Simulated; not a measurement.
## Input and output of a self-consistent single point for SrZn2Ge2 (I4/mmm, 5 atoms in the cell) (unnamed code)

Method of the run: PBEsol, PAW files made with PBE (plane waves; the unnamed code).

This input was run:

Unnamed-code input:
```yaml
# Sr(ZnGe)2
crystal:
  lattice:
    - [-2.151904, 2.151904, 5.159350]
    - [2.151904, -2.151904, 5.159350]
    - [2.151904, 2.151904, -5.159350]
  atoms:
    - { symbol: Sr, position: [0.000000, 0.000000, 0.000000] }
    - { symbol: Zn, position: [0.250000, 0.750000, 0.500000] }
    - { symbol: Zn, position: [0.750000, 0.250000, 0.500000] }
    - { symbol: Ge, position: [0.620410, 0.620410, 0.000000] }
    - { symbol: Ge, position: [0.379590, 0.379590, 0.000000] }
kpoints:
  mp_grid: { grid: [6, 6, 6] }
hamiltonian:
  xc: pbesol
  pseudopotentials: { paw: { folder: ./paw }, kind: paw }
scf:
  occupations: { method: fermi_dirac, width: 0.1 }
output:
  forces: true
  eigenvalues: true
  stress: true
```

Output, abridged:

```
WARN basis.ecutwfc = 420 eV, the default
Pseudopotentials: kind: paw
Pseudopotential: Sr, paw, valence charge 10
Pseudopotential: Zn, paw, valence charge 12
Pseudopotential: Ge, paw, valence charge 14
Crystal: 5 atoms, lattice volume = 95.565 Å³
Basis set: ecut = 420 eV, 1865 PW (Γ), exchange–correlation on 90×90×90 points (8 copies of the dense FFT grid, shifted against one another)
Bands: 38, of which v1, the nominal top of the filled ones, is band 31 counted from 1 (30 counted from 0)
Symmetry: 16 space group operations
Space group: I4/mmm (ITA 139), of the structure as read, at distance tolerance 4.6e-5 Å
k-points: 30 of 216
PAW frozen core: Sr, regenerated for the run's functional, and the local potential with it
PAW frozen core: Zn, regenerated for the run's functional, and the local potential with it
PAW frozen core: Ge, regenerated for the run's functional, and the local potential with it
Initial density: superposition of atomic densities (chi_scale 0.1, normalization cell, long waves kept (reshape's long-wave potential 0.00 eV rms))
Initial wavefunctions: pseudopotential atomic-orbital guess
Eigensolver: davidson
Functional: x = pbesol(κ = 0.804, μ = 0.12345679012345678), c = pbesol(β = 0.046)
SCF iter   1: F=—  HF=-18564.325882 eV  |F-HF|=—  |Δ(HF+E_count)|=         —  Δρ=5.56e-2  dr2=4.44e0  ethr=3.10e-3  ⟨swp⟩=8.8  Hψ=6006  notcnv=0
all-band conjugate gradients solve this SCF's bands
preconditioner: auto → Kerker (q_TF=auto, 2.538 Å⁻¹)
SCF iter   2: F=—  HF=-18563.455245 eV  |F-HF|=—  |Δ(HF+E_count)|=   8.71e-1  Δρ=2.76e-2  dr2=1.14e0  ethr=3.10e-3  ⟨swp⟩=3.4  Hψ=2500  notcnv=0  defer=2
SCF iter   3: F=—  HF=-18563.192724 eV  |F-HF|=—  |Δ(HF+E_count)|=   2.63e-1  Δρ=1.67e-2  dr2=5.89e-1  ethr=1.83e-3  ⟨swp⟩=2.8  Hψ=2079  notcnv=0  defer=5
SCF iter   4: F=—  HF=-18563.038850 eV  |F-HF|=—  |Δ(HF+E_count)|=   1.54e-1  Δρ=6.87e-3  dr2=3.81e-2  ethr=9.50e-4  ⟨swp⟩=3.7  Hψ=2048  notcnv=0  defer=5
SCF iter   5: F=—  HF=-18563.038712 eV  |F-HF|=—  |Δ(HF+E_count)|=   1.38e-4  Δρ=3.47e-3  dr2=9.39e-3  ethr=6.14e-5  ⟨swp⟩=2.1  Hψ=2412  notcnv=0  defer=5
SCF iter   6: F=—  HF=-18563.035154 eV  |F-HF|=—  |Δ(HF+E_count)|=   3.56e-3  Δρ=7.21e-4  dr2=6.57e-4  ethr=1.51e-5  ⟨swp⟩=2.5  Hψ=2147  notcnv=0  defer=5
SCF iter   7: F=—  HF=-18563.035443 eV  |F-HF|=—  |Δ(HF+E_count)|=   2.89e-4  Δρ=5.71e-4  dr2=2.42e-4  ethr=1.06e-6  ⟨swp⟩=2.1  Hψ=1673  notcnv=0  defer=5
SCF iter   8: F=—  HF=-18563.035391 eV  |F-HF|=—  |Δ(HF+E_count)|=   5.18e-5  Δρ=7.14e-5  dr2=2.72e-6  ethr=3.90e-7  ⟨swp⟩=2.0  Hψ=1589  notcnv=0  defer=5
SCF iter   9: F=—  HF=-18563.035421 eV  |F-HF|=—  |Δ(HF+E_count)|=   3.01e-5  Δρ=2.94e-5  dr2=5.23e-7  ethr=4.39e-9  ⟨swp⟩=2.0  Hψ=2093  notcnv=0  defer=5
SCF iter  10: F=-18563.035421 eV  HF=-18563.035421 eV  |F-HF|=3.86e-9  |Δ(HF+E_count)|=   1.71e-7  Δρ=5.07e-6  dr2=4.07e-8  ethr=1.61e-10  ⟨swp⟩=6.3  Hψ=6313  notcnv=0
SCF 1 converged in 10 iterations: F = -18563.035421 eV  dr2 = 4.07e-8
SCF converged after 10 iterations
Free energy (F): -18563.035421 eV
Harris-Foulkes:  -18563.035421 eV  (|F-HF|=3.86e-9)
Internal energy: -18562.999655 eV  (E = F + TS)
E sigma→0 (E₀):  -18563.017538 eV
Entropy (-TS):   -0.035766 eV (-7.153 meV/atom)
Fermi energy:    11.170443 eV
--- Per-component energies (eV) ---
  E_band       = -202.435957
  E_kinetic    = 720.096357
  E_local      = -8709.580871  (includes V_loc(G=0)·N_el)
  E_nonlocal   = 2308.207528
  E_hartree    = 3666.062447
  E_xc         = -475.489605
  E_vxc        = -393.786774  (∫ρ·V_xc dr)
  E_paw        = -10300.901098  (= ΣΔE_a)
  E_vpaw       = -1459.500519  (= ΣTr[D̂ρ^β])
  E_aug_tail   = -0.000438  (compensation charges beyond the density's cutoff)
  E_ewald      = -5774.958910
  E_core_change = 3.564935  (= ΣΔE_core)
  E_smearing   = -0.035766  (= −TS)
  E_closure    = 0.000000  (closes the sum)
  Σ components = -18563.035421   (vs F -18563.035421, Δ=0.00e0)
--- Forces (eV/Å), atoms counted from 1 ---
  atom   1  Sr     0.00000000     0.00000000    -0.00000000
  atom   2  Zn     0.00000000     0.00000000     0.00000000
  atom   3  Zn     0.00000000     0.00000000     0.00000000
  atom   4  Ge     0.00000000    -0.00000000    -0.00307115
  atom   5  Ge     0.00000000    -0.00000000     0.00307115
  max |Σ_I F_I| component: 3.47e-18 eV/Å
--- Stress (GPa, compression-positive) ---
        2.207938      -0.000000       0.000000
       -0.000000       2.207938      -0.000000
        0.000000       0.000000       2.945117
  P = ⅓ Tr σ = 2.4537 GPa (24.537 kbar)
  The stress holds the Pulay correction. Without it, at fixed plane waves, as pw.x and ABINIT print it: P = 2.4018 GPa
--- Band table (eV; the first three rows and the last of 30) ---
  k-point 0: bands = ["-24.2985", "-13.6079", "-13.5246", "-13.5246", "-13.4470", "-13.4454", "-13.4454", "-13.4388", "-13.4387", "-13.4251", "-13.3994", "-6.4738", "-6.3560", "-6.3560", "-0.6061", "2.1278", "3.0602", "3.0763", "3.1830", "3.1830", [...]
  k-point 1: bands = ["-24.2957", "-13.6079", "-13.5258", "-13.5248", "-13.4461", "-13.4461", "-13.4446", "-13.4392", "-13.4372", "-13.4258", "-13.3985", "-6.4649", "-6.4063", "-6.3861", "-0.2083", "2.1660", "3.0586", "3.1890", "3.2068", "3.2535", [...]
  k-point 2: bands = ["-24.2902", "-13.6077", "-13.5292", "-13.5253", "-13.4473", "-13.4441", "-13.4427", "-13.4387", "-13.4344", "-13.4276", "-13.3967", "-6.4704", "-6.4478", "-6.4463", "0.5483", "2.2494", "3.0240", "3.2396", "3.2795", "3.3230", [...]
  k-point 29: bands = ["-24.2982", "-13.6096", "-13.5284", "-13.5284", "-13.4496", "-13.4414", "-13.4414", "-13.4361", "-13.4359", "-13.4280", "-13.3971", "-6.5181", "-6.3573", "-6.3573", "0.6155", "0.6556", "3.0779", "3.1082", "3.1718", "3.1718", [...]
```

The run converged in 10 iterations.

The starting cell comes from a database of computed structures (which also holds hypothetical and non-ambient phases and stackings), without a prior relaxation at this level. Its lattice was rescaled by a random factor within 2.5 % of one. The unnamed code's pressure includes its estimate of the finite-basis (Pulay) stress.
